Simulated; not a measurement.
Start of a relaxation of (Al,In)As alloy cell Al3In5As8 (zinc blende start), prepared with a machine-learned potential:

```
CELL_PARAMETERS angstrom
      0.00000     6.01445     6.01445
      6.01456     0.00000     6.01445
      6.01456     6.01445     0.00000
ATOMIC_POSITIONS crystal
  Al 0.99596 0.00404 0.00404
  In 0.99677 0.00323 0.49677
  In 0.99677 0.49677 0.00323
  In 0.00000 0.50000 0.50000
  Al 0.50000 0.00000 0.00000
  In 0.50323 0.00323 0.49677
  In 0.50323 0.49677 0.00323
  Al 0.50404 0.49596 0.49596
  As 0.13834 0.11247 0.11247
  As 0.11918 0.11733 0.64430
  As 0.11918 0.64430 0.11733
  As 0.14430 0.61918 0.61918
  As 0.63670 0.11247 0.11247
  As 0.61247 0.13670 0.63835
  As 0.61247 0.63835 0.13670
  As 0.61733 0.61918 0.61918
```

Calculation: PBE (plane waves to 420 eV, PAW). No spin–orbit coupling. Its k-point mesh 4×4×4, Fermi–Dirac width 0.01 eV.

Held fixed: nothing of the cell; free forces relaxed under 0.03 eV/Å.

Problem. What does it relax into, and how much energy is released?

Solution. The energy falls by 0.054 eV, and the end has space group I-4m2, which the start had and the run cannot lower.

```
CELL_PARAMETERS angstrom
      0.00000     6.00314     6.00314
      6.01367     0.00000     6.00314
      6.01367     6.00314     0.00000
ATOMIC_POSITIONS crystal
  Al 0.99937 0.00063 0.00063
  In 0.99960 0.00040 0.49960
  In 0.99960 0.49960 0.00040
  In 0.00000 0.50000 0.50000
  Al 0.50000 0.00000 0.00000
  In 0.50040 0.00040 0.49960
  In 0.50040 0.49960 0.00040
  Al 0.50063 0.49937 0.49937
  As 0.13564 0.11430 0.11430
  As 0.11931 0.11937 0.64201
  As 0.11931 0.64201 0.11937
  As 0.14201 0.61931 0.61931
  As 0.63576 0.11430 0.11430
  As 0.61430 0.13576 0.63564
  As 0.61430 0.63564 0.13576
  As 0.61937 0.61931 0.61931
```
